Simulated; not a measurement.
Worked example: self-consistent single point of the (001) slab of FePt (cut from a parent of space group no. 123; 4 atoms in the cell) in the unnamed code.

Method of the run: LDA (PW92), PAW files made with PBE (plane waves; the unnamed code).

```
CELL_PARAMETERS angstrom
      2.72800     0.00000     0.00000
      0.00000     2.72800     0.00000
      0.00000     0.00000    17.60600
ATOMIC_POSITIONS crystal
  Fe 0.95919 0.99575 0.44956
  Fe 0.98530 0.96073 0.65663
  Pt 0.50609 0.52384 0.34234
  Pt 0.54941 0.51969 0.55147
```
Moments meant for the start (each program seeds them in its own way; μB, in the order of the atoms Fe Fe Pt Pt): 4.0 4.0 0.0 0.0.

Reference input (self-consistent single point, DFT, LDA (PW92), plane waves, PAW files made with PBE): basis.ecutwfc = 420 eV; kpoints.mp_grid.grid = 7 7 1; hamiltonian.xc = lda; hamiltonian.pseudopotentials = {kind: paw} (the program's default PAW files); magnetization.spin_polarized = true; scf.occupations.method = methfessel_paxton; scf.occupations.width = 0.272 eV. This run's input differs from it in these lines:

Unnamed-code input:
```diff
@@ -12,3 +12,3 @@
 basis:
-  ecutwfc: 420.0
+  ecutwfc: 840.0
 kpoints:
```

The program printed (abridged):

```
SCF iter   1: F=—  HF=-33330.602273 eV  |F-HF|=—  |Δ(HF+E_count)|=         —  Δρ=5.62e-2 (↑4.24e-2 ↓5.62e-2)  dr2=1.10e1  dr2_m=1.68e0  M=6.345 μB ∫|m|=6.428 μB  β_m=0.30  ethr=3.10e-3  ⟨swp⟩=9.4  Hψ=10819  notcnv=0
Mixer restart at iter 1: flushing history
all-band conjugate gradients solve this SCF's bands
preconditioner: auto → LDOS
spin=Collinear: LDOS preconditioning applied to the charge; magnetization (m = ρ↑ − ρ↓) channel mixes plain (no charge-response kernel on spin).
   [... lines left out ...]
SCF iter  35: F=-33330.071878 eV  HF=-33330.071878 eV  |F-HF|=2.91e-10  |Δ(HF+E_count)|=  2.91e-11  S|Δr|=    0.00e0  Δρ=2.57e-7 (↑8.55e-8 ↓2.57e-7)  dr2=2.96e-10  dr2_m=1.13e-11  M=6.823 μB ∫|m|=6.981 μB  β_m=1.00  ethr=1.00e-12  ⟨swp⟩=1.1  Hψ=4767 [...]
SCF iter  36: F=-33330.071878 eV  HF=-33330.071878 eV  |F-HF|=5.82e-11  |Δ(HF+E_count)|=  7.28e-12  S|Δr|=    0.00e0  Δρ=6.32e-8 (↑2.58e-8 ↓6.32e-8)  dr2=3.99e-11  dr2_m=7.74e-13  M=6.823 μB ∫|m|=6.981 μB  ethr=1.00e-12  ⟨swp⟩=1.1  Hψ=4754  notcnv=0
SCF 1 converged in 36 iterations: F = -33330.071878 eV  dr2 = 3.99e-11
Stability not checked (fill_not_monotonic)
an eigenvalue changed by more than its tolerance at an iteration that met the thresholds in force, so the SCF went on 7 times, its first undamped step at …
Magnetization: 6.8234 μB (37.4117 up, 30.5883 down)
Absolute magnetization: 6.9824 μB (∫|ρ↑−ρ↓|, with the PAW one-centre terms)
Spin contamination: 0.1535 ħ² per cell (⟨S²⟩ above its minimum at these occupations)
   [... lines left out ...]
Free energy (F): -33330.071878 eV
Fermi energy:    5.520336 eV
   [... lines left out ...]
  atom   4  Pt    -0.94144809    -0.49776191     0.74591685
--- Stress (GPa, compression-positive) ---
       -8.278664       0.403503      -0.175868
        0.403503      -8.110519       0.768637
       -0.175868       0.768637      -3.064208
  P = ⅓ Tr σ = -6.4845 GPa (-64.845 kbar)
  The stress holds the Pulay correction. Without it, at fixed plane waves, as pw.x and ABINIT print it: P = -6.4864 GPa
```

The run converged in 36 iterations. 

The starting cell comes from a database of computed structures (which also holds hypothetical and non-ambient phases and stackings), without a prior relaxation at this level. The slab is cut from that crystal, and its faces are unrelaxed. Its atoms were displaced at random. Spin-orbit coupling is off. The magnetic order is the one reached from the typed start; others were not searched systematically. The two faces of this cut differ, and no dipole correction was used. Forces in this geometry exceed 1 eV/Å.

These are the values that this program gave, and no reference: magnetic slabs can end in a higher state.

Cost on one core of a shared machine: roughly 3 min.
